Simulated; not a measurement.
Zinc blende MgTe (not the stable bulk phase) held on (001) GaSb takes an in-plane strain of -4.42 % and relaxes by +5.42 % along the normal; a/√2 of the free crystal is 4.603 Å.

The numbers are results of PBE (plane waves to 420 eV, PAW), not measurements. Scalar-relativistic, without spin–orbit coupling. Its k-point mesh 7×7×5, Fermi–Dirac width 0.01 eV.

### Question
Find the Poisson ratio that this response implies and the critical thickness by Matthews and Blakeslee for 60° dislocations in a single layer, h = b (1 − ν/4) [ln(h/b) + 1] / [4π f (1 + ν)].

### Answer
ε⊥/ε∥ = −2ν/(1 − ν) gives ν = 0.38 (an average over this finite strain, with about 0.1 % of mesh error in the strains). With b = a/√2 = 4.60 Å and f = 0.0442, iteration ends at h ≈ 9 Å. That is only a few atomic planes, where continuum dislocation theory is no more than a rough guide. The formula is an equilibrium bound; grown layers often stay strained beyond it.
